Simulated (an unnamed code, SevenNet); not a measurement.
For AlB2-type AlB₂, the machine-learned potential SevenNet-l3i5 (trained on PBE and PBE+U data) gives:

* **equilibrium lattice constant a**: 3.007 Å
* **lattice parameter c**: 3.278 Å

Question: What does r²SCANh in the unnamed code (PAW) give for the same quantities?

Answer: 
- lattice constant a: 2.989 Å (decreases by 0.6 %)
- lattice parameter c: 3.269 Å (falls by 0.3 %)

For comparison: lattice constant a 3.006 Å (measured, 300 K, no zero-point or thermal correction, Al-deficient sample, Al0.89B2; as tabulated in Loa et al. (2002), arXiv:cond-mat/0206051); lattice parameter c 3.255 Å (measured, 300 K, no zero-point or thermal correction, Al-deficient sample, Al0.89B2; as tabulated in Loa et al. (2002), arXiv:cond-mat/0206051).

Changes are worked out from the printed values.

Unless a cell is named, each level is at its own relaxed cell (SevenNet-l3i5 8.56, r²SCANh 8.43 Å³/atom).

The unnamed code's density-functional and Hartree–Fock values are scalar-relativistic unless marked +SOC, with PAW data made under PBE.

The unnamed code is a first-principles code.
